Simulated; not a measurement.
The parent structure is Pd in the fcc (Cu type) structure (space group Fm-3m, No. 225; a = 3.876 Å). Axes: x, y, z lie along the cube axes.

Computed with DFT with PBEsol, PAW potentials and a 420 eV plane-wave cutoff, spin-orbit coupling left out.

Strains are applied to the cell and any free atomic positions relax; under biaxial strain the out-of-plane vector relaxes too; under stress the whole cell relaxes.

One change was made to it. Results:

| quantity | base | after |
|---|---|---|
| volume per atom | 14.55 Å³ | 14.51 Å³ |
| energy relative to the base (free energy F) | 0 meV/atom | +2.5 meV/atom |
| band gap | zero | zero |

**Question.** Which of these changes matches the shifts?
A) uniaxial stress, 2 GPa compression along x
B) biaxial strain +2.31 %, plane normal [111], relaxed out of plane
C) isotropic strain +4.76 %
D) uniaxial strain ε_yy = +0.81 %

**Answer.** A, uniaxial stress, 2 GPa compression along x. For comparison, the energy relative to the base in the other runs: biaxial strain +2.31 %, plane normal [111], relaxed out of plane gives +14 meV/atom; uniaxial strain ε_yy = +0.81 % gives +0.7 meV/atom; isotropic strain +4.76 % gives +154 meV/atom.

Without a gap, meshes like the base's 21×21×21 leave anisotropic stresses uncertain by several tenths of a GPa, and small strain energies with them. Beyond what the load breaks, stability against distortions was not tested. The final runs are not spin-polarised. Pd lies near a magnetic instability that expansion can trigger; it was not tested.
